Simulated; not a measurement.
Given:

```xyz
5
Lattice="3.9901 0.0000 0.0000 0.0000 3.9901 0.0000 0.0000 0.0000 3.9901" Properties=species:S:1:pos:R:3 pbc="T T T"
K      0.0000     0.0000     0.0000
Ta     1.9951     1.9951     1.9951
O      0.0000     1.9951     1.9951
O      1.9951     1.9951     0.0000
O      1.9951     0.0000     1.9951
```

No spin polarisation.

The values are results of plane-wave PAW DFT at the r2SCAN level (unnamed code 500 eV), without spin-orbit coupling, not measurements. k-mesh 8×8×8 (Γ-centred); smearing 0.05 eV (Fermi–Dirac).

Task: Predict the gap character.

Result: Indirect, R → Γ.

Task: Estimate the band gap.

Result: 2.63 eV.

Task: Estimate the space group.

Result: Pm-3m (No. 221).

Task: What smallest direct gap does the calculation give?

Result: 3.27 eV.

With Ta present, leaving out spin-orbit coupling can change the band edges. No phonon test of stability was made. The cell was made from KNbO3 by this change: Nb → Ta. Many cubic perovskites are stable only at high temperature; tilts and polar distortions were not tested.
